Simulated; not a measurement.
A structure of (SrTiO3)1/(KTaO3)7 cubic perovskite (001) superlattice on KTaO3 (untilted, as the cell's symmetry holds it, where a distortion can lie lower) off equilibrium:

```
CELL_PARAMETERS angstrom
      4.02460     0.00000     0.00000
      0.00000     4.02460     0.00000
      0.00000     0.00000    32.16476
ATOMIC_POSITIONS crystal
  Sr 0.00000 0.00000 0.00556
  O  0.50000 0.50000 0.99878
  Ti 0.50000 0.50000 0.06237
  O  0.50000 0.00000 0.05797
  O  0.00000 0.50000 0.05797
  K  0.00000 0.00000 0.12104
  O  0.50000 0.50000 0.12310
  Ta 0.50000 0.50000 0.18383
  O  0.50000 0.00000 0.18567
  O  0.00000 0.50000 0.18567
  K  0.00000 0.00000 0.24730
  O  0.50000 0.50000 0.24861
  Ta 0.50000 0.50000 0.30925
  O  0.50000 0.00000 0.31119
  O  0.00000 0.50000 0.31119
  K  0.00000 0.00000 0.37278
  O  0.50000 0.50000 0.37408
  Ta 0.50000 0.50000 0.43467
  O  0.50000 0.00000 0.43664
  O  0.00000 0.50000 0.43664
  K  0.00000 0.00000 0.49823
  O  0.50000 0.50000 0.49954
  Ta 0.50000 0.50000 0.56011
  O  0.50000 0.00000 0.56210
  O  0.00000 0.50000 0.56210
  K  0.00000 0.00000 0.62366
  O  0.50000 0.50000 0.62499
  Ta 0.50000 0.50000 0.68558
  O  0.50000 0.00000 0.68753
  O  0.00000 0.50000 0.68753
  K  0.00000 0.00000 0.74899
  O  0.50000 0.50000 0.75043
  Ta 0.50000 0.50000 0.81110
  O  0.50000 0.00000 0.81297
  O  0.00000 0.50000 0.81297
  K  0.00000 0.00000 0.87401
  O  0.50000 0.50000 0.87582
  Ta 0.50000 0.50000 0.93718
  O  0.50000 0.00000 0.93956
  O  0.00000 0.50000 0.93956
```

Level of theory: PBE (plane waves to 420 eV, PAW). No spin–orbit coupling; the runs are not spin-polarised. Its k-point mesh 9×9×1, Fermi–Dirac width 0.05 eV.

Q: What forces act on the atoms (eV/Å, in the order given), and what is the pressure?

A: 
```
atom     Fx     Fy      Fz
----  -----  -----  ------
Sr1   0.000  0.000  -0.035
O2    0.000  0.000   0.065
Ti3   0.000  0.000  -0.153
O4    0.000  0.000   0.049
O5    0.000  0.000   0.049
K6    0.000  0.000  -0.038
O7    0.000  0.000   0.099
Ta8   0.000  0.000  -0.045
O9    0.000  0.000   0.007
O10   0.000  0.000   0.007
K11   0.000  0.000  -0.004
O12   0.000  0.000   0.003
Ta13  0.000  0.000   0.021
O14   0.000  0.000  -0.007
O15   0.000  0.000  -0.007
K16   0.000  0.000   0.008
O17   0.000  0.000  -0.040
Ta18  0.000  0.000   0.071
O19   0.000  0.000  -0.015
O20   0.000  0.000  -0.015
K21   0.000  0.000   0.011
O22   0.000  0.000  -0.061
Ta23  0.000  0.000   0.088
O24   0.000  0.000  -0.019
O25   0.000  0.000  -0.019
K26   0.000  0.000   0.013
O27   0.000  0.000  -0.059
Ta28  0.000  0.000   0.068
O29   0.000  0.000  -0.015
O30   0.000  0.000  -0.015
K31   0.000  0.000   0.016
O32   0.000  0.000  -0.042
Ta33  0.000  0.000   0.016
O34   0.000  0.000  -0.002
O35   0.000  0.000  -0.002
K36   0.000  0.000   0.006
O37   0.000  0.000   0.022
Ta38  0.000  0.000  -0.042
O39   0.000  0.000   0.006
O40   0.000  0.000   0.006
```

Pressure: -0.65 GPa.
